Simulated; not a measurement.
The starting structures come from a database of crystals and need not be the phases stable at ambient conditions.

Consider the following.

```xyz
2
Lattice="2.9479 0.0000 0.0000 0.0000 2.9479 0.0000 0.0000 0.0000 2.9479" Properties=species:S:1:pos:R:3 pbc="T T T"
Mn     1.4740     1.4740     1.4740
Al     0.0000     0.0000     0.0000
```

Space group of this cell: Pm-3m, CsCl type. The cell is taken as given; by PBEsol its mean pressure is -5.3 GPa.

Signs of the converged moments (0: under 0.4 μB), in the order of the atoms: + 0.

Computed with PBEsol (plane waves, PAW).

Varied: the period of the mesh of the couplings. Costs are rough processor-time ratios of whole runs on one shared host; the tightest setting serves as the reference and is not exact either. The collinear order is imposed.

| setting | rough cost against the tightest | mean-field ordering temperature (K) |
|---|---|---|
| 8×8×8 | about 1/9 | 272 |
| 10×10×10 | about 1/6 | 270 |
| 14×14×14 | within a factor of 2 | 306 |
| 16×16×16 | 1 | 280 |

**Question.** Read from the table: which is the loosest setting from which on the mean-field ordering temperature stays within 14 K of the tightest setting's, and has the series settled?

**Answer.** Only the tightest, 16×16×16. The series has not settled: 14×14×14 gives 306 K against 280 K, though the two loosest meshes lie closer. Their agreement is no sign of convergence.
